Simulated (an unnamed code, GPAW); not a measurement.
A GPAW input for a self-consistent single point of a sheet of PbO (4 atoms in the cell) (DFT PBE, plane waves, GPAW PAW datasets PBE (gpaw-data 1.0.1)):

```python
from ase import Atoms
from ase.units import GPa
from gpaw import GPAW, PW

atoms = Atoms(['Pb', 'Pb', 'O', 'O'],
              cell=[[3.918512, 0.000000, 0.000000],
                    [0.000000, 3.918512, 0.000000],
                    [0.000000, 0.000000, 16.365934]],
              positions=[[1.959256, 0.000000, 9.365929],
                         [0.000000, 1.959256, 7.000005],
                         [0.000000, 0.000000, 8.182967],
                         [1.959256, 1.959256, 8.182967]],
              pbc=True)

calc = GPAW(mode=PW(900),
            xc='PBE',
            kpts={'size': (6, 6, 1), 'gamma': True},
            occupations={'name': 'methfessel-paxton', 'width': 0.1, 'order': 0},
            nbands=-10,
            convergence={'forces': 0.001},
            symmetry={'symmorphic': False, 'tolerance': 0.0005},
            maxiter=100,
            txt='-')

atoms.calc = calc

energy = atoms.get_potential_energy()
print('Energy (eV):', round(energy, 6))
forces = atoms.get_forces()
print('Forces (eV/Ang):')
print(forces.round(5))
stress = atoms.get_stress()
print('Stress (GPa, Voigt):', (stress / GPa).round(4))
```

Q: Give the unnamed-code input for the same structure, mesh, smearing and functional.

A: One input that does it (others would too):

Unnamed-code input:
```yaml
crystal:
  lattice:
    - [3.918512, 0.000000, 0.000000]
    - [0.000000, 3.918512, 0.000000]
    - [0.000000, 0.000000, 16.365934]
  atoms:
    - { symbol: Pb, position: [0.500000, 0.000000, 0.572282] }
    - { symbol: Pb, position: [0.000000, 0.500000, 0.427718] }
    - { symbol: O, position: [0.000000, 0.000000, 0.500000] }
    - { symbol: O, position: [0.500000, 0.500000, 0.500000] }
basis:
  ecutwfc: 420.0 eV
kpoints:
  mp_grid: { grid: [6, 6, 1] }
hamiltonian:
  xc: pbe
  pseudopotentials: { paw: { folder: ./paw }, kind: paw }
scf:
  occupations: { method: gaussian, width: 0.1 eV }
output:
  forces: true
  eigenvalues: true
  stress: true
```

Basis, cutoffs, solver keys and any potentials are the target program's own. This input uses DFT, PBE, plane waves, PAW files.

The starting cell was generated: these elements placed on a structure prototype, without a prior relaxation; it need not be a known phase or ordering of this composition. Its lattice was rescaled in the plane by a random factor within 2.5 % of one.
